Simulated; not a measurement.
# (Si)13/(GaP)1 zinc blende (110) superlattice on Si

A (110) superlattice of 13 layers of Si and 1 of GaP (both in the zinc blende type), in-plane lattice that of Si; the cell holds Si26Ga1P1.

These are PBE (plane waves to 420 eV, PAW) values and carry that method's errors. Scalar-relativistic, without spin–orbit coupling; PBE gaps are too small against experiment. Its k-point mesh 6×5×1, Fermi–Dirac width 0.01 eV.

| Item | Result |
|---|---|
| period | 27.09 Å |
| in-plane lattice vector | 3.869 Å |
| strain of bulk GaP held on this lattice, in plane and along the normal | -0.63 and -0.70 %, then +0.36 % |
| PBE gap of the superlattice over the mesh and listed points off it | 0.63 eV |

```
GaPSi26
1.0
    3.86904     0.00000     0.00000
    0.00000     5.46735     0.00000
    0.00000     0.00000    27.09226
Si Ga P
26 1 1
Cartesian
  0.00000   0.03660  -0.01398
  1.93452   1.39430   0.01290
  1.93452   2.71443   1.95735
  0.00000   4.07860   1.89823
  0.00000  -0.01308   3.84219
  1.93452   1.35283   3.88168
  1.93452   2.71920   5.80876
  0.00000   4.08584   5.78472
  0.00000  -0.01420   7.72449
  1.93452   1.35249   7.73828
  1.93452   2.71966   9.66906
  0.00000   4.08637   9.66303
  0.00000  -0.01418  11.60067
  1.93452   1.35255  11.60067
  1.93452   2.71966  13.53227
  0.00000   4.08637  13.53830
  0.00000  -0.01420  15.47685
  1.93452   1.35249  15.46305
  1.93452   2.71920  17.39258
  0.00000   4.08584  17.41661
  0.00000  -0.01308  19.35914
  1.93452   1.35283  19.31966
  1.93452   2.71443  21.24398
  0.00000   4.07860  21.30310
  0.00000   0.03660  23.21532
  1.93452   1.39430  23.18843
  1.93452   2.80636  25.14680
  0.00000   4.23634  25.14680
```
